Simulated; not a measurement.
# Several settings converged on the (001) slab of As (cut from a parent of space group no. 166; 6 atoms in the cell)

```
CELL_PARAMETERS angstrom
      3.77880     0.00000     0.00000
     -1.88940     3.27254     0.00000
      0.00000     0.00000    22.34792
ATOMIC_POSITIONS crystal
  As 0.00000 0.00000 0.37048
  As 0.66667 0.33333 0.31323
  As 0.66667 0.33333 0.52862
  As 0.33333 0.66667 0.47137
  As 0.33333 0.66667 0.68677
  As 0.00000 0.00000 0.62952
```

Base method: PBE (plane waves, PAW).

Base settings: basis.ecutwfc = 420 eV; kpoints.mp_grid.grid = 9 9 1; hamiltonian.xc = pbe; hamiltonian.pseudopotentials = {kind: paw} (the program's default PAW files); scf.occupations.method = fermi_dirac; scf.occupations.width = 0.1 eV.

The count of work is k-points × plane waves × bands × iterations; it is no time. 

**The vacuum**

The mesh stays at the base's, so the ladder's end is converged at best in this setting alone.

Only quantities that move along the ladder and can be compared are tabulated.

| vacuum between outermost atoms (Å) | free energy less the last step's (meV/atom) | largest difference of a force vector from the last step's (eV/Å) | count of work / last |
|---|---|---|---|
| 3.0 | -19.36 | 0.165 | 0.25 |
| 4.0 | -5.67 | 0.036 | 0.28 |
| 5.0 | -1.44 | 0.008 | 0.35 |
| 6.0 | -0.30 | 0.003 | 0.38 |
| 7.0 | -0.01 | 0.001 | 0.40 |
| 8.0 | 0.03 | 0.001 | 0.42 |
| 10.0 | 0.01 | 0.000 | 0.48 |
| 12.0 | 0.00 | 0.000 | 0.53 |
| 14.0 | 0.00 | 0.000 | 0.58 |
| 17.0 | 0.00 | 0.000 | 0.66 |
| 20.0 | 0.00 | 0.000 | 0.74 |
| 25.0 | 0.00 | 0.000 | 0.87 |
| 30.0 | 0.00 | 0.000 | 1.0 |

Smallest vacuum between outermost atoms (Å) that holds the free energy within 2 meV/atom of the last step, with all finer ones: 5.0, at 0.35 of the last step's count of work; the step before is off by 5.7 meV/atom.

Smallest vacuum between outermost atoms (Å) that holds the forces within 0.01 eV/Å of the last step, with all finer ones: 5.0, at 0.35 of the last step's count of work; the step before is off by 0.036 eV/Å.

**The plane-wave cutoff**

The mesh stays at the base's, so the ladder's end is converged at best in this setting alone.

Only quantities that move along the ladder and can be compared are tabulated.

```tsv
basis.ecutwfc	free energy less the last step's (meV/atom)	largest difference of a force vector from the last step's (eV/Å)	count of work / last
210 eV	3301.45	0.146	0.16
250 eV	670.32	0.090	0.18
295 eV	81.88	0.011	0.21
355 eV	4.22	0.003	0.24
420 eV	0.83	0.000	0.36
505 eV	0.27	0.000	0.46
630 eV	0.05	0.000	0.66
840 eV	0.00	0.000	1.0
```

Coarsest basis.ecutwfc that holds the forces within 0.01 eV/Å of the last step, with all finer ones: 355 eV, at 0.24 of the last step's count of work; the step before is off by 0.011 eV/Å.

Coarsest basis.ecutwfc that holds the free energy within 5 meV/atom of the last step, with all finer ones: 355 eV, at 0.24 of the last step's count of work; the step before is off by 82 meV/atom.

On the base run: the starting cell has typed, rounded lattice constants, without a prior relaxation at this level. The slab is cut from that crystal, and its faces are unrelaxed. Its lattice was rescaled by up to half a per cent. Spin polarisation is off, though cut faces can carry moments; the slab shows no gap.

Keys are those of the program.
